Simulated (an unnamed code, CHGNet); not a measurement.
# WCl6 (R-3, No. 148): c axis length by level of theory

No measured value is used here.

| level (code) | value (Å) |
|---|---|
| CHGNet-r²SCAN (CHGNet) | 17.518 |
| LDA (unnamed code) | 15.985 |
| PBEsol (unnamed code) | 16.861 |
| r²SCAN-D4 (unnamed code) | 16.800 |
| r²SCAN+rVV10 (unnamed code) | ___ |

Question: Fill in the missing entries.

Answer: 
- r²SCAN+rVV10 (unnamed code), value (Å): 16.628

Density-functional levels without +SOC have no spin–orbit coupling. The unnamed code's density-functional and Hartree–Fock values are scalar-relativistic unless marked +SOC, with PAW data made under PBE.

Machine-learned potentials (CHGNet-r²SCAN) are trained on DFT data, which may include these solids.
